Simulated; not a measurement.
## 3 layers of WTe2, started at antiparallel, shifted by (1/3,2/3) (WTe2 trigonal-prismatic (1H), a metastable form; facing Te atop Te, which symmetry holds and which is mostly a maximum against sliding)

Methods: PBE+D3(BJ) (plane waves to 420 eV, PAW); PBE+D3(BJ) with spin-orbit coupling (plane waves to 420 eV, PAW). Geometries and values that name no level are of the first. Values not marked SOC have no spin–orbit coupling. Its k-point mesh 9×9×1, Fermi–Dirac width 0.01 eV. A dipole correction is on.

The gap between facing atomic planes comes out as 3.94, 3.94 Å, the step of the vacuum level across the stack (top less bottom) is 0.00 eV and the PBE gap over the mesh and listed points off it comes out as 1.12 eV, indirect (lowest direct gap 1.19 eV). The valence and conduction edges under the vacuum level of the lower face comes out as 4.65 and 3.53 eV and the PBE+SOC gap at the same geometry is 0.87 eV.

```yaml
crystal:
  lattice:
    - [3.51016, 0.00000, 0.00000]
    - [-1.75508, 3.03989, 0.00000]
    - [0.00000, 0.00000, 35.06000]
  atoms:
    - { symbol: Te, position: [0.66667, 0.33333, 0.23168] }
    - { symbol: W, position: [0.33333, 0.66667, 0.28368] }
    - { symbol: Te, position: [0.66667, 0.33333, 0.33569] }
    - { symbol: Te, position: [0.66667, 0.33333, 0.44796] }
    - { symbol: W, position: [0.00000, 0.00000, 0.49994] }
    - { symbol: Te, position: [0.66667, 0.33333, 0.55193] }
    - { symbol: Te, position: [0.66667, 0.33333, 0.66437] }
    - { symbol: W, position: [0.33333, 0.66667, 0.71638] }
    - { symbol: Te, position: [0.66667, 0.33333, 0.76838] }
```
